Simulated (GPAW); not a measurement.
# Refining one setting for ScCuO₂ (P6_3/mmc, 8 atoms in the cell)

```yaml
crystal:
  lattice:
    - [3.21890, 0.00000, 0.00000]
    - [-1.60945, 2.78765, 0.00000]
    - [0.00000, 0.00000, 11.40400]
  atoms:
    - { symbol: Cu, position: [0.33333, 0.66667, 0.25000] }
    - { symbol: Cu, position: [0.66667, 0.33333, 0.75000] }
    - { symbol: Sc, position: [0.00000, 0.00000, 0.00000] }
    - { symbol: Sc, position: [0.00000, 0.00000, 0.50000] }
    - { symbol: O, position: [0.33333, 0.66667, 0.08955] }
    - { symbol: O, position: [0.66667, 0.33333, 0.58955] }
    - { symbol: O, position: [0.33333, 0.66667, 0.41045] }
    - { symbol: O, position: [0.66667, 0.33333, 0.91045] }
```

Method: PBEsol, LCAO dzp, GPAW PAW datasets PBEsol (made by gpaw-setup) (GPAW).

The starting cell comes from a database of published, mostly measured structures (it also holds non-ambient and calculated ones), without a prior relaxation at this level. Values carry the incompleteness of an atom-centred basis. Another mesh or the band path of this cell gives a smaller gap, so this value is not converged in the mesh.

Held fixed: mode = lcao; h = 0.18 Å; basis = dzp; xc = PBEsol; mesh shift (steps) = 0 0 0; occupations.name = methfessel-paxton; occupations.width = 0.272 eV; occupations.order = 0; convergence.density = 1e-05 e/electron; convergence.energy = 1e-05 eV/electron; symmetry.symmorphic = false; symmetry.tolerance = 0.0005; maxiter = 100.

ΔF is the free energy per atom less that of the last row (5 5 2).

The series runs over kpts = 1 1 1; 2 2 1; 3 3 1; 4 4 1; 7 7 1; 5 5 2.

Q: From which setting on does the largest force stay within 0.02 eV/Å of the last one?

A: From kpts = 3 3 1 on; the one before it is off by 0.049 eV/Å. The value it settles on is 0.192 eV/Å at this level of theory and with the other settings as held.

Q: From which setting on does the energy stay within 5 meV/atom of the last one?

A: From kpts = 7 7 1 on; the one before it is off by 5.7 meV/atom. Only the last setting checks this, so the series should go further.

```csv
kpts,ΔF (meV/atom),largest force (eV/Å),gap on the mesh (eV),k-points,iterations
1 1 1,-99.4,4.174,–,1,23
2 2 1,120.0,0.143,–,2,18
3 3 1,4.3,0.181,2.541,3,23
4 4 1,5.7,0.194,2.359,4,18
7 7 1,2.5,0.193,2.429,8,23
5 5 2,0.00,0.192,2.458,10,23
```

Gaps are taken between levels on the mesh.
